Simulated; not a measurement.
Structure of amorphous Si45N62 on silicon (001) (periodic cell): Atoms 1 to 56 are the crystal's; the lateral cell is the crystal's, and c was relaxed.

```xyz
163
Lattice="10.9397 0.0000 0.0000 0.0000 10.9397 0.0000 0.0000 0.0000 20.7551" Properties=species:S:1:pos:R:3 pbc="T T T"
Si     2.1804     0.9327     1.2091
Si     6.8128     3.4857    18.2852
Si     3.1544     6.7924    20.1015
Si     5.3317     9.0594    19.9588
Si     7.8493     0.2360    20.3227
Si    10.6701     4.0291    20.5410
Si     8.0436     6.8803     1.7307
Si     9.7834    10.2598    19.3951
Si     0.3353     2.5336     1.6091
Si     2.8882     9.5729     0.5800
Si     0.3498     8.1898     0.3889
Si     3.1575     4.8720     1.6620
Si     4.7239     3.1176     1.1337
Si     8.4032     0.0502     1.8006
Si     5.1879     7.8409     1.4139
Si     6.8322     3.9607     0.7701
Si     1.4045     4.0767     3.0058
Si     4.0385     1.5992     2.7213
Si     1.1546     9.4624     3.0899
Si     3.9569     6.6588     2.9543
Si     7.3292     4.8212     2.8948
Si     9.6667     1.5931     2.9850
Si     7.1134     9.5568     3.0126
Si     9.9111     7.3303     3.0075
Si     0.0952     0.2669     4.3583
Si     2.8779     2.8898     4.3992
Si     0.0684     5.6029     4.2764
Si     2.6911     8.1661     4.2719
Si     5.4827     0.1308     3.9284
Si     8.3932     3.1386     4.2671
Si     5.5820     5.6197     4.3157
Si     8.4277     8.4252     4.5505
Si     1.4745     1.6179     5.8075
Si     4.2152     4.2792     5.7734
Si     1.4316     6.8703     5.7436
Si     4.1273     9.6988     5.3118
Si     6.8534     1.6509     5.3520
Si     9.6901     4.4018     5.8633
Si     6.8948     7.0210     5.7259
Si     9.6880     9.9603     5.7283
Si     0.2118     3.1105     7.3140
Si     2.8656     0.0051     6.8287
Si     0.0277     8.4096     6.8615
Si     2.9455     5.7449     7.2214
Si     5.6031     2.8437     7.0059
Si     8.2396     0.4402     6.8544
Si     5.5241     8.5932     6.8311
Si     8.1685     5.7170     7.2516
Si     1.6950     4.5014     8.8202
Si     4.5581     0.9963     8.0919
Si     1.6161     9.4659     8.1590
Si     4.2001     7.4441     8.3909
Si     6.9406     4.0977     8.6006
Si     9.3423     1.9212     8.3266
Si     6.9009     9.9682     8.1797
Si     9.2403     7.6331     8.2294
Si     7.3449    10.5428    12.4204
Si     0.6848     9.2291    16.1270
Si     4.7565     1.5170    16.0262
Si     4.7389     2.6036    18.6835
Si     0.4832     7.3208    13.2230
Si     3.4307     6.6105    11.9971
Si    10.7339     1.8128    12.7570
Si     3.1486    10.5105    14.5048
Si     5.9966     4.1244    14.5626
Si     1.3177    10.5059    19.2293
Si     8.6407     4.3997    14.3242
Si    10.8682     0.0941    10.6767
Si     6.6831     5.9130    20.1506
Si     5.8049    10.5182    17.9989
Si     1.0115     5.0665    14.5389
Si     3.1913     8.6300    17.6943
Si     5.8824     0.8055    10.7191
Si     6.2621     9.9274    15.1961
Si     2.7662     6.3384    16.8538
Si     0.0830     2.2945    18.6342
Si     4.4272     9.2579    12.0497
Si     4.5328     3.9913    10.4843
Si     8.5139     8.2603    10.5640
Si     3.3885     1.8965     9.8645
Si     8.4973     8.9239    17.0501
Si     7.0860     6.9551    14.9155
Si     3.8356     4.6853    13.5350
Si    10.5962     2.6579    15.5723
Si     2.2955     2.2296    14.2220
Si     2.5800     0.7002    11.6747
Si     2.7513     3.7402    19.7272
Si    10.0735     9.9930    12.6758
Si     8.6214     5.9539    12.1195
Si     9.3168     3.6399    12.1792
Si     9.1223     0.0077    14.8688
Si     8.0447     2.5611    19.9536
Si     7.7031     2.8893    16.0702
Si     2.1048     8.8587    10.4946
Si     8.5438     2.1104    10.7183
Si     5.8712     6.6960    10.2702
Si     7.3684     5.7757    16.9602
Si     0.2325     6.4432    10.5837
Si     9.5678     7.1566    19.6962
Si     2.2842     3.3687    16.8006
Si     4.2009     7.8056    14.5851
N      5.7042    10.3578    11.8633
N      3.0205     3.5992     9.5759
N      2.0028     5.0350    16.1640
N      3.6729     9.0929    13.6071
N      3.3622     3.5880    18.1029
N      2.1143    10.2620     1.9373
N      7.9652     7.3269    16.4368
N      5.8725     4.9009     9.8437
N      5.9366     8.2326    14.6584
N      7.4223     1.0375    11.4221
N      0.1882     9.6752    20.3137
N      2.5609     0.0796    20.3542
N      6.0407     2.5994    15.4812
N      1.1355     3.2780    19.6622
N      0.8920     9.9067     9.7385
N      6.1880     5.5902    15.6704
N      1.7614     7.3173    11.4848
N      2.7681     8.3554     8.9685
N      3.1642     2.2559    15.7538
N      6.4935    10.2983    19.6152
N      5.7850     0.1120     9.0901
N     10.2922     6.5110    12.1099
N      7.5124    10.6093    14.1803
N      8.0943     6.7766    20.7125
N      3.9333     4.9531    11.7828
N      4.6084     9.2647    18.4069
N      3.0640     9.9998    11.2926
N      6.7804     8.1341     1.9799
N      9.7215     9.8037    16.0909
N      8.0200     8.8125     8.9627
N      0.1094     8.3665     2.1483
N     10.3748     4.3289    15.0119
N      9.0596     1.7574    15.6209
N      5.0285     1.1340    17.7439
N      0.9450     1.1808    11.5943
N      2.8596     5.2288    20.6654
N      8.5361     9.3669    11.9161
N      2.2609     3.9222    13.7656
N      9.6538     2.9903    19.4825
N      4.5840     9.3511     0.7463
N      6.9724     9.9470    16.8186
N      4.0550     2.7072    20.3038
N      9.7432     1.1037     9.8328
N      2.2118     8.0067     0.1580
N      7.5045     6.8842    11.0166
N      0.5873     1.8528    14.3390
N      6.8851     5.2987    18.5211
N      4.6882     7.6249    11.3854
N      3.0809     0.9830    13.3159
N      3.4175     7.7548    16.1449
N      9.1786     8.7343    18.6525
N      5.2390     7.1800    20.3983
N      8.0941     2.8939     9.1772
N      0.6441     2.7263    17.0235
N      9.9816     7.4901     9.8165
N      2.9185     6.9700    18.4182
N      4.7796    10.8601    15.3226
N      1.7872     9.6170    17.7857
N      3.6245     6.4229    13.7391
N      4.9589     2.3021    10.6952
N     10.9189     0.5797    18.7290
N      8.1390     6.1101    13.8062
```

The numbers are results of PBE, scalar-relativistic without spin-orbit coupling (plane waves to 420 eV, PAW), not measurements.

The film was packed at random, melted and quenched on the CHGNet potential while the crystal's atoms were held, annealed with the faces free, and all was then relaxed with DFT. N atoms were pushed apart under 1.9 Å during the dynamics, to hinder bonds among them. The hot cell started wider than the set density and was brought back towards it in steps. It is the lowest in DFT energy of 4 quenches. It is a model cell: composition and starting density were chosen by hand. No dispersion term was used.

Cut-offs for bonds: Si-Si 2.60 Å, Si-N 2.26 Å, N-N 1.70 Å. Two cations that share two anions don't count as bonded, nor two that share one unless they lie closer than Si-Si 2.38 Å.

**Question.** Which bonds join crystal and film, and how many per nm² of interface (two interfaces a cell)?

**Answer.** Si-N: 48 (20.1 per nm²), Si-Si: 8 (3.3 per nm²).

**Question.** Give the coordination and bond lengths of the film's atoms.

**Answer.** 
```yaml
Mean coordination of Si by anions: 3.11 (1 with 0, 2 with 1, 8 with 2, 14 with 3, 20 with 4); 26 close contacts or bonds to cations besides
Mean coordination of N: 3.03 (60 with 3, 2 with 4)
Mean Si-N bond: 1.780 Å (spread 0.066 Å)
Mean Si-Si bond: 2.396 Å (spread 0.086 Å)
Bond angle at Si: mean 109.0°, spread 12.3°
Bond angle at N: mean 117.5°, spread 16.3°
```
